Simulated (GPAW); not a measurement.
## Converging shifted k-point meshes: Be (P-3m1, 2 atoms in the cell)

```xyz
2
Lattice="1.1393 -1.9733 0.0000 1.1393 1.9733 0.0000 0.0000 0.0000 3.5621" Properties=species:S:1:pos:R:3 pbc="T T T"
Be     1.1393     0.6578     0.9405
Be     1.1393    -0.6578     2.6716
```

Method of the run: PBE, GPAW PAW datasets PBE (gpaw-data 1.0.1) (plane waves; GPAW).

Base settings: mode = pw; ecut = 850 eV; xc = PBE; kpts = 8 8 5; mesh shift (steps) = 0 0 0; occupations.name = fermi-dirac; occupations.width = 0.1 eV; nbands = -10; convergence.density = 1e-05 e/electron; convergence.energy = 1e-05 eV/electron.

In this ladder: kpts_shift = 0.5 0.5 0.5.

Only quantities that move along the ladder and can be compared are tabulated.

The count of work is k-points × plane waves × bands × iterations; it is no time. 

The starting cell has typed, rounded lattice constants, without a prior relaxation at this level. Its lattice was rescaled by up to half a per cent. One atom was moved a little off its site on purpose. Without a gap this mesh is coarse (it stands for a supercell whose shortest vector is 18 Å).

| kpts | free energy less the last step's (meV/atom) | pressure (GPa) | largest difference of a force vector from the last step's (eV/Å) | count of work / last |
|---|---|---|---|---|
| 3 3 2 | -175.52 | -2.41 | 0.008 | 0.0017 |
| 4 4 2 | -142.77 | -1.14 | 0.016 | 0.0028 |
| 4 4 3 | -49.15 | 0.02 | 0.014 | 0.0045 |
| 5 5 3 | -5.62 | 0.45 | 0.009 | 0.0069 |
| 6 6 3 | -45.84 | 0.01 | 0.004 | 0.0094 |
| 6 6 4 | -17.06 | 0.20 | 0.006 | 0.012 |
| 7 7 4 | -15.19 | 0.27 | 0.002 | 0.016 |
| 8 8 5 | 1.37 | 0.49 | 0.002 | 0.026 |
| 9 9 5 | -0.09 | 0.38 | 0.004 | 0.033 |
| 12 12 7 | 2.40 | 0.41 | 0.001 | 0.079 |
| 14 14 8 | -1.37 | 0.34 | 0.001 | 0.12 |
| 17 17 10 | -0.95 | 0.34 | 0.000 | 0.22 |
| 21 21 12 | -0.39 | 0.35 | 0.000 | 0.40 |
| 26 26 15 | 0.21 | 0.36 | 0.000 | 0.76 |
| 29 29 16 | 0.00 | 0.35 | 0.000 | 1.0 |

Coarsest kpts that holds the free energy within 2 meV/atom of the last step, with all finer ones: 14 14 8, at 0.12 of the last step's count of work; the step before is off by 2.4 meV/atom.

Coarsest kpts that holds the forces within 0.005 eV/Å of the last step, with all finer ones: 7 7 4, at 0.016 of the last step's count of work; the step before is off by 0.006 eV/Å.

Coarsest kpts that holds the pressure within 1 GPa of the last step, with all finer ones: 4 4 3, at 0.0045 of the last step's count of work; the step before is off by 1.5 GPa.
